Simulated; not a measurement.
Data:

```yaml
crystal:
  lattice:
    - [2.50580, 0.00000, 0.00000]
    - [0.00000, 7.10258, 0.00000]
    - [1.25290, 0.00000, 2.17009]
  atoms:
    - { symbol: B, position: [0.66667, 0.25000, 0.66667] }
    - { symbol: B, position: [0.33333, 0.75000, 0.33333] }
    - { symbol: N, position: [0.00000, 0.25000, 0.00000] }
    - { symbol: N, position: [0.00000, 0.75000, 0.00000] }
```

The cell was relaxed by PBE-D3(BJ); by r2SCAN it stands under a pressure of -1.3 GPa.

Transport runs along the normal of the first two printed cell vectors, the (100) plane of the conventional cell.

The gap is the functional's own, uncorrected, and κ follows it; spin-orbit coupling is left out. Mid-gap means the computed energy nearest the middle.

Question: Predict the band gap and the smallest decay constant κ at mid-gap from r2SCAN.

Answer: Gap 4.15 eV on a 14×4×14 mesh; κ = 0.292 1/Å, at the zone centre.
